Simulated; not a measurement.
Take TiC in the rock salt structure (space group Fm-3m, No. 225; relaxed with 0.1 eV smearing) as the base.

```yaml
crystal:
  lattice:
    - [0.00000, 2.16654, 2.16654]
    - [2.16654, 0.00000, 2.16654]
    - [2.16654, 2.16654, 0.00000]
  atoms:
    - { symbol: Ti, position: [0.00000, 0.00000, 0.00000] }
    - { symbol: C, position: [0.50000, 0.50000, 0.50000] }
```

Cartesian axes are those of the cell as printed.

Computed with an electronic-structure code, PBE, PAW, cutoff 420 eV, spin-orbit coupling left out.

Strains are applied to the cell and any free atomic positions relax; under biaxial strain the out-of-plane vector relaxes too.

One change was made to it. Results:

The energy goes up by 0.6 meV/atom; the pressure (mean of the normal stresses, compression positive) goes from zero to 1.5 GPa; the shortest interatomic distance decreases by 0.0043 Å (2.167 Å → 2.162 Å).

Q: Name the change that was made.
(A) biaxial strain −1.67 %, plane normal [111], relaxed out of plane
(B) biaxial strain +2.50 %, plane normal [111], relaxed out of plane
(C) biaxial strain −0.42 %, plane normal [111], relaxed out of plane

A: C, biaxial strain −0.42 %, plane normal [111], relaxed out of plane. For comparison, the energy relative to the base in the other runs: biaxial strain +2.50 %, plane normal [111], relaxed out of plane gives +20 meV/atom; biaxial strain −1.67 %, plane normal [111], relaxed out of plane gives +9.8 meV/atom.

Whether these cells are dynamically stable was not tested. All final runs are without spin polarisation.
